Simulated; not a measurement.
# Ag: stress against strain

Ag (fcc, Fm-3m, 17.847 Å³/atom at rest) under an equal strain ε in the (001) plane with the normal axis free, as in a coherent film. PBE in a plane-wave DFT program (PAW, default set), 420 eV, 27×27×27 Γ-centred mesh, Fermi-Dirac smearing 0.10 eV; ions are relaxed within the symmetry of each cell. Stress is positive for a compressed cell.

Here s stands for strain and y for stress xx.

| strain (%) | stress xx (GPa) |
|---|---|
| -1.50 | 1.23 |
| -1.00 | 0.77 |
| -0.50 | 0.37 |
| 0.00 | 0.00 |
| 0.50 | -0.33 |
| 1.00 | -0.63 |
| 1.50 | -0.91 |
| 3.00 | ? |

Taking a straight line for y over the 7 complete rows: Means: s 0, y 0.071. About the means, the sum of products is -4.9600 and the sum of squares of s is 7.0000; the slope is their ratio. Least squares gives y = 0.071 - 0.7086·s. Residuals (row less fit): 0.096, -0.010, -0.055, -0.071, -0.047, 0.008, 0.082; standard error 0.073 (degrees of freedom: 5). The slope gives the biaxial elastic modulus of this plane = 71 ± 3 GPa.

Q: Predict the withheld y at s = 3.00 from the fit, and compare with the calculation.

A: y = 0.071 - 0.7086 × 3.0 = -2.055 GPa. The calculation gives -1.51 GPa, 0.545 GPa above the prediction (19.9 % of the range of y in the table). The row lies outside the fitted rows, so this is an extrapolation. From the scatter of the fitted rows alone, a prediction at this place has a standard error of 0.113 GPa, so the miss is 4.8 times that.

One order more, fitted to all 13 runs of the series, follows each within 0.05, so the miss is the next term of a smooth law. In a metal these values are sensitive to mesh and smearing; energies are taken to zero smearing, stresses follow the free energy. Rows are the converged runs of the series near zero and its far end; series whose fitted rows scatter by over a few per cent of the range, as at a crossing or softening among them, aren't shown in this form. Most that stay on the fit to the last digits aren't either.
